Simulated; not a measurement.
# Al2Cu, alloy series

Base system: Al₂Cu (space group I4/mcm, No. 140; a = 6.006 Å, c = 4.790 Å).

The other end (x = 1) is Al₂Pt (space group I4/mcm, No. 140; a hypothetical phase, not in the database extracts checked): 16.05 Å³/atom, gap zero; this end may not be an ambient phase.

Pt replaces a fraction x of Cu; each row is one arrangement (x, atoms in the cell, starting space group or random), fully relaxed.

Method: r2SCAN, scalar-relativistic without spin-orbit coupling.

Notes on the quantities. mixing energy: to 0.01 eV only: unlike meshes or grids; against an end that may be hypothetical.

```json
[
 {"change": "base", "mixing energy": "–", "volume per atom": "14.40 Å³"},
 {"change": "x(Pt) = 0.25, 12 atoms, P422", "mixing energy": "-0.01 eV/atom", "volume per atom": "14.84 Å³"},
 {"change": "x(Pt) = 0.5, 12 atoms, P4/mcc", "mixing energy": "+0.03 eV/atom", "volume per atom": "15.38 Å³"},
 {"change": "x(Pt) = 0.75, 12 atoms, P422", "mixing energy": "0.00 eV/atom", "volume per atom": "15.71 Å³"},
 {"change": "x(Pt) = 0.75, 12 atoms, C2", "mixing energy": "-0.01 eV/atom", "volume per atom": "15.68 Å³"},
 {"change": "x(Pt) = 0.75, 12 atoms, C222", "mixing energy": "0.00 eV/atom", "volume per atom": "15.71 Å³"}
]
```

Each cell is one ordered arrangement of few atoms, which overstates ordering effects compared with a random alloy. No phonon test of stability was made. All final runs are without spin polarisation.
